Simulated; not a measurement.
Start of a relaxation of bcc Mo (0 0 1) on 3C silicon carbide (0 0 1) (film strained to the substrate, faces as cut), prepared with a machine-learned potential:

```
CELL_PARAMETERS angstrom
      3.09713     0.00000    -0.00602
      0.00000     3.09713    -0.05817
     -0.06116     0.30478    21.69386
ATOMIC_POSITIONS crystal
  C  0.94303 0.45174 0.07945
  C  0.95288 0.45604 0.28131
  C  0.44853 0.95374 0.17987
  C  0.96168 0.46890 0.48266
  C  0.45584 0.96066 0.38259
  Si 0.94701 0.95417 0.13033
  Si 0.44073 0.50357 0.02895
  Si 0.95407 0.95752 0.33151
  Si 0.45134 0.45510 0.23099
  Si 0.92116 0.96981 0.53354
  Si 0.45828 0.46181 0.43200
  Mo 0.92299 0.98124 0.66931
  Mo 0.41601 0.47267 0.58970
  Mo 0.92934 0.99904 0.81977
  Mo 0.42592 0.48896 0.74321
  Mo 0.93854 0.01433 0.97307
  Mo 0.43266 0.50521 0.89368
```

These are PBE (plane waves to 420 eV, PAW) values and carry that method's errors. Scalar-relativistic, without spin–orbit coupling; the runs are not spin-polarised. Its k-point mesh 10×10×1, Fermi–Dirac width 0.05 eV.

Held fixed: cell quantities a, b, gamma; free forces relaxed under 0.04 eV/Å.

What does it relax into, and how much energy is released?

The energy falls by 0.801 eV, and the end has space group C2.

```
CELL_PARAMETERS angstrom
      3.09713     0.00012     0.00105
      0.00001     3.09725    -0.05112
     -0.01088     0.36103    22.05727
ATOMIC_POSITIONS crystal
  C  0.94182 0.47266 0.08292
  C  0.94215 0.47268 0.28128
  C  0.44205 0.97261 0.18207
  C  0.94214 0.47297 0.47964
  C  0.44220 0.97275 0.38048
  Si 0.94196 0.97268 0.13256
  Si 0.44154 0.47413 0.02927
  Si 0.94218 0.97271 0.33091
  Si 0.44211 0.47264 0.23166
  Si 0.94022 0.97334 0.53331
  Si 0.44214 0.47287 0.43000
  Mo 0.93977 0.97542 0.67228
  Mo 0.43995 0.47517 0.60328
  Mo 0.93979 0.97537 0.81591
  Mo 0.43993 0.47562 0.74670
  Mo 0.94010 0.97529 0.95936
  Mo 0.43995 0.47561 0.89033
```
